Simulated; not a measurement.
A frame of ab initio MD of molten In21Ga21Zn21O84H, 762 fs into this leg, kinetic temperature 2478 K, at a set volume. The leg lasts 0.8 ps and starts with fresh velocities, so the frame isn't in equilibrium. It is a model cell: composition and starting density were chosen by hand, and all elements were melted together. Formal charges leave 1 electron over.

```xyz
148
Lattice="12.6908 0.0000 0.0000 0.0000 12.6908 0.0000 0.0000 0.0000 12.6908" Properties=species:S:1:pos:R:3 pbc="T T T"
In    -0.9691     4.3158     8.4706
In     6.3365     7.2009    11.1531
In    10.8609     5.2457     2.2470
In     7.4750     4.1374     0.6724
In     3.7951     5.4336     3.8826
In     7.5701    10.6864    12.2062
In    13.2500     8.3865     4.9571
In     4.5737    13.0666    10.6453
In     5.7834     2.2066     2.6880
In     1.6099     2.9445    11.3703
In     8.4570     6.7240     8.2043
In     6.0887    10.0327     5.3543
In     9.2373     1.5174     3.1836
In     9.1806     9.7682     3.1570
In     8.9499     9.9123     6.7580
In     7.0499     1.1174    11.9566
In     1.5456    10.0604     9.0798
In     8.2080     3.8054     6.9357
In     8.5602     2.7367     9.8095
In    11.2372    -0.7829     3.7095
In    10.0935     6.4517    11.6930
Ga     3.3466     8.9506    12.6039
Ga    10.2254     2.5577    13.0181
Ga    10.0898    11.9553    13.4980
Ga     6.6945    12.2001     8.0865
Ga    12.4632     1.7776    10.1244
Ga     9.8566     7.0444     4.3378
Ga     3.0751     7.1856     6.4074
Ga     4.8873     3.5413    11.4147
Ga    12.8481    13.8761     0.4290
Ga     4.5270     2.7287     8.6771
Ga     1.0597     7.5814     1.2951
Ga    11.8093     2.6981     5.3006
Ga    12.2372     7.7645     8.6007
Ga     2.2207     4.3452     8.0001
Ga     7.7474     9.3176     9.2840
Ga     6.5103     7.2053     5.1964
Ga     1.3992    11.4231    11.8127
Ga     5.3900     2.7323     5.8919
Ga     4.3329     8.0834     8.6512
Ga     5.7479     9.0939     1.8980
Ga    12.4699    11.6975     7.4241
Zn     4.6402    10.2792    10.2935
Zn     3.4211    14.8501     0.9281
Zn     2.6033    12.9422     3.6495
Zn     1.4596    10.2543     2.5040
Zn    10.1830    13.2344     7.5338
Zn     0.8599     0.6872     5.9042
Zn     2.5681     2.3117     4.9779
Zn     1.9483     6.6324    10.5376
Zn     7.4383     4.7606     4.2480
Zn     7.8613     7.1002     2.0218
Zn    11.6922     8.6501     1.5084
Zn    11.3342    12.1382    10.6662
Zn    12.3035     8.8755    11.5110
Zn     3.3349     8.8111     3.3212
Zn     3.9582     6.0406     0.6934
Zn     0.9661     5.0282     5.0838
Zn     6.1364     0.3450     5.2710
Zn     3.0182    10.6409     5.5493
Zn     3.2133     1.0441     7.5681
Zn    -1.3143     6.9050     6.6575
Zn     1.7121     3.5380    15.1603
O      6.0070    -1.0366    11.5431
O      7.4273     9.5753     1.7875
O      5.9816     3.5555     7.6440
O      2.2406     7.2145     2.6326
O      9.2882    12.1089     2.7448
O      1.0313     7.9288     9.8177
O      9.7748     7.8649     2.5269
O      2.5272     5.1547    11.4920
O      2.1922     3.8315     4.2448
O      2.3376     7.3394    12.4977
O      9.7841     7.8033     6.1559
O      3.6267     2.0952    11.6579
O      4.2626     9.9212     1.3341
O      4.7378     6.5594     5.4465
O     14.2043     2.4654     0.8425
O      6.4853     6.2862     3.4261
O      5.2683     7.4678     0.7022
O     10.1377     2.7820     6.7258
O      0.6094    12.1677    13.3606
O      0.5278     2.2393     6.5706
O     11.3795     0.9509     1.2570
O     10.4541    10.9956    -0.9292
O      5.2025     8.8050     3.7683
O      1.4630     9.5283     0.6085
O     -0.3745     7.1377    13.2239
O      8.5557     4.5967     9.0482
O      9.5096     2.8779     2.0514
O      2.9610     6.8892     8.1147
O      5.2090     5.2657    12.0700
O      0.6312    -0.1537     4.0471
O     10.9845     1.2424     4.3459
O      8.7009     2.3687    11.9204
O      3.4159     4.5524     2.0735
O      7.7768     6.1474     0.2901
O     -0.5637     4.0871     4.4652
O      8.2127    12.5735    12.8858
O     11.0394     2.8311     9.6197
O     10.4733     4.8415    12.7084
O      7.6180     5.8697     6.4492
O      5.8837     2.7783    12.9825
O      4.2616     8.5793    10.6519
O     10.7188    11.3934     7.5482
O      3.2993     1.5193     9.2338
O      0.9738     3.3193     9.6469
O      7.4691    11.6931     6.4351
O      2.7966    10.8598     3.5805
O      7.7276     8.9643    11.1673
O      7.1611     3.1543     5.2874
O      9.0066     8.7868     8.3797
O      1.4056    10.9997     7.3359
O      2.8961     0.5327     5.6434
O      0.6532     5.3956     7.6443
O     10.2640    10.7786     5.2970
O     11.3585     7.6508    10.6220
O     12.6832     9.9652     3.6446
O      4.5876    11.4950     5.9036
O      9.2843     5.4932     3.7828
O      3.4436     3.0003     7.1582
O     -0.5387     6.8184     4.6266
O      0.0234     8.6872     7.1994
O      3.4665     9.5381     8.4027
O     13.5502    13.5218    11.2498
O      7.0986     0.6257     3.5209
O      8.3367     0.7340     9.0349
O      6.2919     2.2711    10.4153
O     11.3318    10.6302    14.4210
O      8.7612     6.6385    10.1729
O     12.2807    12.8924     8.8979
O      2.2503     5.9444     5.6132
O      6.4076    10.8406     9.1966
O      4.7197     2.5481     4.4181
O      0.3183    10.6755    10.5317
O      7.5622     9.2487     4.4599
O      4.2267     1.0177     1.8920
O      6.8723     8.3336     6.8753
O     11.9450     2.4082    -0.6158
O      6.0203     6.9438     9.0150
O      5.5890    13.6981     7.2425
O      6.7018     3.7842     2.5242
O      2.5126     8.8879     4.9717
O     10.9212     6.2011     8.3862
O      0.3671     5.1988     2.0067
O      2.8778    -0.9105    11.0113
O      3.8215     4.0509     9.8272
H     12.9768     5.3877     1.0246
```

Computed with PBE, scalar-relativistic without spin-orbit coupling (plane waves to 420 eV, PAW). Sampling: the zone centre alone; Fermi-Dirac width 0.1 eV; no spin polarisation, though the count of electrons is odd. One k-point is coarse where levels lie close to the Fermi energy, as here: forces can move by some tenths of an eV/Å on a denser mesh.

**Question.** Give the forces on the atoms.

**Answer.** 
| atom | Fx | Fy | Fz |
|---|---|---|---|
| In1 | 0.21 | -1.15 | -0.19 |
| In2 | -0.52 | -2.03 | 1.27 |
| In3 | 0.58 | -1.42 | -0.15 |
| In4 | -0.72 | 0.80 | -0.33 |
| In5 | 0.19 | 0.62 | 0.06 |
| In6 | 1.59 | -0.78 | 2.08 |
| In7 | -0.30 | 2.45 | -0.25 |
| In8 | -2.08 | 0.73 | 0.57 |
| In9 | -1.76 | -5.14 | -0.35 |
| In10 | 4.10 | 2.06 | 3.94 |
| In11 | -1.17 | -1.43 | -1.43 |
| In12 | -2.83 | 1.86 | 2.02 |
| In13 | -2.47 | -5.67 | 4.86 |
| In14 | -1.06 | 2.75 | 1.12 |
| In15 | 1.07 | 1.43 | -4.40 |
| In16 | -1.63 | 0.84 | 0.38 |
| In17 | 2.16 | -2.21 | -0.06 |
| In18 | -0.55 | 0.28 | 1.15 |
| In19 | 0.38 | -0.83 | -0.68 |
| In20 | 1.99 | -0.98 | 0.53 |
| In21 | -1.47 | 0.81 | -1.48 |
| Ga22 | 0.93 | -0.94 | 1.27 |
| Ga23 | 2.17 | 0.08 | -0.62 |
| Ga24 | 1.52 | -0.03 | 0.58 |
| Ga25 | 1.23 | 3.10 | -1.87 |
| Ga26 | -1.44 | -0.04 | -2.16 |
| Ga27 | 1.43 | 2.30 | 2.49 |
| Ga28 | 2.31 | 2.19 | -1.79 |
| Ga29 | 0.17 | 1.19 | -0.33 |
| Ga30 | 3.03 | -0.28 | -0.90 |
| Ga31 | 4.07 | 3.53 | 0.28 |
| Ga32 | 7.05 | -0.31 | 0.71 |
| Ga33 | -2.79 | -3.97 | 2.75 |
| Ga34 | 0.09 | -1.93 | 4.92 |
| Ga35 | -0.01 | -0.13 | 1.15 |
| Ga36 | -5.28 | 1.85 | 4.11 |
| Ga37 | 0.14 | 0.03 | 0.82 |
| Ga38 | -2.15 | 1.87 | 3.88 |
| Ga39 | 3.77 | 2.19 | 7.51 |
| Ga40 | 2.82 | -4.13 | 1.81 |
| Ga41 | -1.78 | -2.04 | 0.82 |
| Ga42 | -1.23 | -0.13 | 0.61 |
| Zn43 | 0.73 | 2.56 | -0.56 |
| Zn44 | -0.94 | 1.31 | -1.83 |
| Zn45 | 0.33 | -2.34 | -1.60 |
| Zn46 | -1.10 | 1.43 | -1.62 |
| Zn47 | -1.21 | 1.41 | 0.76 |
| Zn48 | 0.37 | -3.42 | -2.64 |
| Zn49 | 1.58 | -1.03 | 1.56 |
| Zn50 | 1.31 | -2.03 | 1.60 |
| Zn51 | -0.40 | -0.47 | -1.04 |
| Zn52 | -1.14 | -0.51 | -0.24 |
| Zn53 | -2.34 | 3.01 | 1.30 |
| Zn54 | 0.83 | -0.72 | -1.61 |
| Zn55 | 1.20 | 1.45 | 0.07 |
| Zn56 | 1.13 | -0.32 | -1.73 |
| Zn57 | -0.50 | -0.82 | -0.32 |
| Zn58 | -5.39 | -1.48 | -0.96 |
| Zn59 | 0.61 | -1.13 | -0.17 |
| Zn60 | -0.76 | 0.48 | 0.08 |
| Zn61 | -0.56 | -2.91 | -4.15 |
| Zn62 | 0.12 | -0.60 | -2.46 |
| Zn63 | -0.73 | 1.04 | -1.49 |
| O64 | -2.82 | 2.06 | -0.66 |
| O65 | 2.29 | 0.38 | -1.92 |
| O66 | -0.82 | -0.82 | -0.65 |
| O67 | 0.30 | 1.03 | 0.74 |
| O68 | 1.14 | -0.73 | -1.24 |
| O69 | -1.22 | 2.71 | -1.51 |
| O70 | 0.57 | -0.76 | 0.34 |
| O71 | -1.08 | -1.25 | 0.12 |
| O72 | 0.10 | 0.60 | -0.86 |
| O73 | 0.82 | 0.21 | 0.40 |
| O74 | -0.25 | -0.53 | -2.29 |
| O75 | 0.16 | 0.15 | 0.82 |
| O76 | -1.79 | 0.07 | -1.81 |
| O77 | -0.97 | 0.02 | 0.31 |
| O78 | -0.13 | 0.69 | 0.65 |
| O79 | 1.33 | 1.13 | 0.93 |
| O80 | 0.65 | 2.01 | -0.02 |
| O81 | 0.97 | -0.44 | 0.10 |
| O82 | 2.09 | -2.70 | -0.37 |
| O83 | -1.25 | 2.58 | 0.51 |
| O84 | -6.69 | -1.08 | 2.11 |
| O85 | -1.12 | 0.69 | 1.11 |
| O86 | -0.10 | 0.09 | -0.67 |
| O87 | -0.22 | 0.33 | -0.29 |
| O88 | -4.38 | 0.28 | -1.36 |
| O89 | 0.16 | -1.30 | -1.78 |
| O90 | 0.92 | 6.10 | -4.97 |
| O91 | 0.79 | -0.53 | 1.70 |
| O92 | 1.16 | -0.51 | -0.84 |
| O93 | 0.31 | 1.11 | 1.31 |
| O94 | -0.48 | 0.80 | 0.70 |
| O95 | 1.04 | 1.60 | 0.40 |
| O96 | 0.89 | 0.63 | -0.94 |
| O97 | 1.26 | 0.53 | 0.12 |
| O98 | 0.30 | 3.44 | -2.26 |
| O99 | 2.17 | -2.34 | 1.25 |
| O100 | -1.74 | -0.37 | -0.22 |
| O101 | 0.25 | -1.86 | 2.78 |
| O102 | 0.69 | -0.50 | -0.86 |
| O103 | 0.87 | -1.24 | -0.32 |
| O104 | -0.09 | -1.72 | 2.13 |
| O105 | -1.00 | -0.01 | 0.49 |
| O106 | 0.31 | -2.55 | 2.73 |
| O107 | -1.50 | 0.76 | -4.44 |
| O108 | 0.09 | -0.76 | 0.67 |
| O109 | 1.15 | 1.82 | -0.14 |
| O110 | -0.45 | -0.04 | -0.99 |
| O111 | 0.81 | -0.15 | -0.55 |
| O112 | 3.99 | -0.69 | -0.43 |
| O113 | 0.42 | 1.23 | -1.69 |
| O114 | -0.79 | 1.03 | 0.73 |
| O115 | 0.56 | -1.47 | 0.26 |
| O116 | -0.67 | -1.07 | -2.31 |
| O117 | -0.61 | -0.02 | -1.07 |
| O118 | -0.53 | -1.98 | 0.70 |
| O119 | 2.86 | -0.82 | -0.20 |
| O120 | 0.41 | -1.62 | -1.21 |
| O121 | -2.01 | 2.07 | -1.56 |
| O122 | -2.63 | -1.37 | 0.50 |
| O123 | -0.13 | 0.27 | -1.23 |
| O124 | -0.74 | 3.44 | -0.68 |
| O125 | 0.61 | -0.55 | -0.63 |
| O126 | -0.56 | 1.16 | 0.88 |
| O127 | 0.28 | -0.45 | -0.96 |
| O128 | -1.33 | -0.02 | -0.80 |
| O129 | -2.28 | -1.03 | -0.47 |
| O130 | -1.27 | 0.81 | 1.88 |
| O131 | -0.78 | 0.92 | 1.28 |
| O132 | 1.86 | 0.43 | -0.88 |
| O133 | 0.45 | -2.24 | 0.24 |
| O134 | -3.77 | -0.39 | -3.28 |
| O135 | -1.37 | -1.06 | 0.91 |
| O136 | 4.20 | -1.59 | -1.10 |
| O137 | 0.96 | -2.31 | 3.44 |
| O138 | -1.16 | 1.41 | -1.53 |
| O139 | -1.81 | 1.94 | -0.86 |
| O140 | -0.70 | 2.14 | 1.06 |
| O141 | -0.12 | -0.98 | -0.07 |
| O142 | 3.13 | 4.18 | 0.47 |
| O143 | -0.04 | -2.16 | 4.30 |
| O144 | 0.00 | 1.25 | -0.52 |
| O145 | -1.15 | -0.50 | -0.81 |
| O146 | 3.66 | -1.26 | -1.89 |
| O147 | 0.34 | 0.10 | -1.36 |
| H148 | 0.33 | -0.72 | 0.83 |
(forces in eV/Å)
